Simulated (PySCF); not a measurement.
PySCF 2.14.0, WB97X/def2-svp, df: Zr(Cl)(OH)2(Cp) ([OH][Zr+]([OH])[Cl].c1cc[cH-]c1), 16 atoms. The geometry is a generated start, not checked to be a minimum at this level.

```
Item                                                 Value
-------------------------  -------------------------------
task                                                energy
method                                               wb97x
basis                                             def2-svp
two-electron scheme                        density fitting
mol.max_memory                                     3000 MB
mf.max_cycle                                           100
mf.conv_tol                                1e-09 (default)
mf.grids.level                                 3 (default)
effective core potentials  those of the basis set, past Kr
basis functions                                        182
grid points                                         208680
```

```xyz
16

Zr     0.4786     0.4616     0.7081
Cl     2.7382     0.8826     0.4182
O      0.6027    -0.3582     2.3876
H      1.1363     0.0093     3.1016
O      0.0021     2.2375     1.0678
H      0.6459     2.8493     1.4488
C      0.0983    -1.5788    -0.6293
C      0.4621    -0.5657    -1.5499
C     -0.5472     0.4271    -1.5341
C     -1.5383     0.0286    -0.6015
C     -1.1397    -1.2144    -0.0441
H      0.6064    -2.5290    -0.4980
H      1.3003    -0.6070    -2.2389
H     -0.6171     1.2728    -2.2109
H     -2.4925     0.5183    -0.4420
H     -1.7361    -1.8339     0.6166
```

Charge 0 and multiplicity 1 are set for this test and not shown to be the ground state.

With the defaults (mf.diis = true, mf.init_guess = minao, mf.DIIS = CDIIS, mf.diis_damp = 0, mf.damp = 0, mf.diis_start_cycle = 1, mf.diis_space = 8, mf.level_shift = 0) it converges in 15 Fock builds. One run each on 2 threads, 1 BLAS thread, with these changes:
- mf.diis = false
- mf.DIIS = ADIIS
- mf.init_guess = mod_huckel
- mf.DIIS = EDIIS
- mf.level_shift = 0.3 Hartree
- mf.diis = false, mf.damp = 0.7, mf.diis_start_cycle = 999
- mf.init_guess = 1e
- mf.diis_damp = 0.3
- mf.diis_space = 12

Which of these changes keep the SCF from converging, or lead it to another solution?

No convergence: mf.diis = false (the run ends without SCF convergence in 100 cycles). The rest reach the solution of the defaults.

```json
[
 {"setting": "the defaults", "Fock builds": "15", "end": "same solution"},
 {"setting": "mf.init_guess = mod_huckel", "Fock builds": "15", "end": "same solution"},
 {"setting": "mf.diis_damp = 0.3", "Fock builds": "15", "end": "same solution"},
 {"setting": "mf.diis_space = 12", "Fock builds": "15", "end": "same solution"},
 {"setting": "mf.level_shift = 0.3 Hartree", "Fock builds": "18", "end": "same solution"},
 {"setting": "mf.DIIS = ADIIS", "Fock builds": "19", "end": "same solution"},
 {"setting": "mf.init_guess = 1e", "Fock builds": "21", "end": "same solution"},
 {"setting": "mf.diis = false, mf.damp = 0.7, mf.diis_start_cycle = 999", "Fock builds": "42", "end": "same solution"},
 {"setting": "mf.DIIS = EDIIS", "Fock builds": "66", "end": "same solution"},
 {"setting": "mf.diis = false", "Fock builds": "101", "end": "no convergence"}
]
```
